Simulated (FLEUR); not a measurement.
Checking a run of FLEUR on CoPt (P4/mmm, 2 atoms in the cell). The aim is a self-consistent single point with DFT, PBE, all-electron FLAPW (FLEUR), scalar-relativistic valence.

Cell that was meant: a = 2.7448 Å, b = 2.7448 Å, c = 3.8184 Å, α = 90.00°, β = 90.00°, γ = 90.00°.

Part of the input:

```xml
78 0.5000000000 0.5000000000 0.5000000000 : 1.00

&comp jspins=2 /
&kpt div1=1 div2=1 div3=1 /
&end /
# inp.xml
<?xml version="1.0" encoding="UTF-8" standalone="no"?>
```

Output (repeated stretches shortened):

```
      Welcome to FLEUR        (www.flapw.de)
      MaX-Release 8.1          (www.max-centre.eu)

 ========== k-point set info ==========
 Selected k-point list: default-1
 k-point list type: mesh
 1 x 1 x 1
 Number of k points: 1

 ------------Calculation Setup---------------------------
           1
 Number of basis functions:          259
 Iteration:     1   Distance:      51.03842528 me/bohr^3
 Iteration:     2   Distance:      27.24308615 me/bohr^3
 Iteration:     3   Distance:      23.78136874 me/bohr^3
 Iteration:     4   Distance:      12.37946312 me/bohr^3
 Iteration:     5   Distance:       4.23431534 me/bohr^3
   [... 14 lines left out ...]
 Iteration:    20   Distance:       0.00002435 me/bohr^3
 Iteration:    21   Distance:       0.00001941 me/bohr^3
 Iteration:    22   Distance:       0.00001053 me/bohr^3
 Iteration:    23   Distance:       0.00000187 me/bohr^3
 Run finished successfully
 Stop message:
   Structural relaxation: Done

[file out, last iteration]
             iter=     24
[...]
          total density-effective poten   -3.4644352443E+04
          total charge density-energy d   -4.1724191150E+02
 Updated energy parameters for spin:           1
 Updated energy parameters for spin:           2
[...]
 fermi energy and band-weighting factors:
FERMIE:
          first approx. to ef    (T=0)  :   0.477317 htr   (energy of the highest occ. eigenvalue)
          number of occ. states  (T=0)  :         31
          first approx. to seigv (T=0)  : -11.768622 htr
          sum of weights of occ. states :  31.000000
          sum of semicore charge        :   0.000000 e
FERHIS:  Fermi-Energy by histogram:
   [... lines left out ...]
          bandgap                     :   0.040381 htr
          charge neutrality (T=0)     :   0.000000    (zero if the highest occ. eigenvalue is "entirely" occupied)
     EF_NEWTON:  Adjust Fermi-Energy by Newton-Method.
 Direct bandgap for spin            1 :    5.0212935521524726E-002  Htr
 Direct bandgap for spin            2 :    4.6900766547889328E-002  Htr
 ---->    free energy=                    -19840.3729538019 htr
   [... lines left out ...]
 ***** TOTAL FORCES ON ATOMS *****
 TOTAL FORCE FOR ATOM TYPE=  1  X=  0.000   Y=  0.000   Z=  0.000
                       FX_TOT= 0.000000 FY_TOT= 0.000000 FZ_TOT= 0.000000
 TOTAL FORCE FOR ATOM TYPE=  2  X=  2.593   Y=  2.593   Z=  3.608
                       FX_TOT= 0.000000 FY_TOT= 0.000000 FZ_TOT= 0.000000
 Structural relaxation: Done
```

FLEUR gives forces in its relaxation mode, with a further iteration, so its stop message speaks of a relaxation.

Task: Is this run sound? If not, what is wrong?

Result: The run is not sound. The fault is a single k-point for a small metallic cell. One k-point cannot sample the Fermi surface of a small cell. To fix it, use a converged k-point mesh. The run converged in 23 iterations without an error; against the sound input the free energy goes down by 2.16 eV/atom and the size of the net moment goes from 1.16 to 1.50 μB/atom.

An input that runs soundly differs in these lines (not the only fix; some lines may just follow from the change or write a value another way):
```diff
-&kpt div1=1 div2=1 div3=1 /
+&kpt div1=7 div2=7 div3=5 /
```

With that input, the run converged in 33 iterations: free energy E − TS -539879.7341 eV; Fermi level (on the code's own zero) 12.06 eV; size of the cell's spin moment 2.32 μB; site moments (μB, in the program's spheres or projections) Co 2.01, Pt 0.40 (DFT, PBE, all-electron FLAPW (FLEUR), scalar-relativistic valence).

On the sound input: the starting cell comes from a database of computed structures (which also holds hypothetical and non-ambient phases and stackings), without a prior relaxation at this level. Its lattice was rescaled by a random factor within 2.5 % of one. Spin-orbit coupling is off. The magnetic order is the one reached from the typed start; others were not searched systematically. Values depend on the basis (sphere radii, cutoffs, local orbitals), which need not be converged. The log's line on a gap gives a spacing of levels on this mesh, which the program prints for metals too.
